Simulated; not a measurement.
Given:

```
BaZrO3
1.0
    4.10035     0.00000     0.00000
    0.00000     4.10035     0.00000
    0.00000     0.00000     4.30331
Ba Zr O
1 1 3
Direct
  0.00000   0.00000   0.00000
  0.50000   0.50000   0.50000
  0.50000   0.00000   0.50000
  0.00000   0.50000   0.50000
  0.50000   0.50000   0.00000
```

No spin polarisation.

Method: PBE, spin-orbit coupling left out. k-mesh 8×8×8 (Γ-centred); smearing 0.05 eV (Fermi–Dirac).

Q: Predict the smallest direct gap, in-plane stress and band gap.

A: 
- Smallest direct gap = 3.35 eV
- Mean in-plane stress (compression positive) = +11.6 GPa
- Band gap = 3.16 eV

The cells carry an imposed strain or load. Whether these cells are dynamically stable was not tested. The cell was made from BaZrO3 in the cubic perovskite structure (space group Pm-3m, No. 221) by this change: biaxial strain −3.00 %, plane normal [001], relaxed out of plane.
